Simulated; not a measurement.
Start of a relaxation of ZnO-ML on WSSe (WSSe trigonal-prismatic (1H); facing atoms over hollows or bridges; ZnO-ML a predicted or substrate-bound sheet, here free; layers strained to one cell):

```yaml
crystal:
  lattice:
    - [3.22148, 0.00000, 0.00000]
    - [-1.61074, 2.78989, 0.00000]
    - [0.00000, 0.00000, 24.60000]
  atoms:
    - { symbol: S, position: [0.66667, 0.33333, 0.36585] }
    - { symbol: W, position: [0.33333, 0.66666, 0.42805] }
    - { symbol: Se, position: [0.66667, 0.33333, 0.49797] }
    - { symbol: Zn, position: [0.00000, 0.00000, 0.63415] }
    - { symbol: O, position: [0.33333, 0.66666, 0.63415] }
```

Level of theory: PBE+D3(BJ) (plane waves to 420 eV, PAW). Scalar-relativistic, without spin–orbit coupling. Its k-point mesh 12×12×1, Fermi–Dirac width 0.01 eV. A dipole correction is on.

Held fixed: the whole cell; free forces relaxed under 0.012 eV/Å.

Task: What does it relax into, and how much energy is released?

Result: The energy falls by 0.021 eV, and the end has space group P3m1, which the start had and the run cannot lower; the largest move of an atom within the cell is 0.208 Å (Zn4).

```yaml
crystal:
  lattice:
    - [3.22148, 0.00000, 0.00000]
    - [-1.61074, 2.78989, 0.00000]
    - [0.00000, 0.00000, 24.60000]
  atoms:
    - { symbol: S, position: [0.66667, 0.33333, 0.37062] }
    - { symbol: W, position: [0.33333, 0.66667, 0.43334] }
    - { symbol: Se, position: [0.66667, 0.33333, 0.50313] }
    - { symbol: Zn, position: [0.00000, 0.00000, 0.62569] }
    - { symbol: O, position: [0.33333, 0.66667, 0.62738] }
```
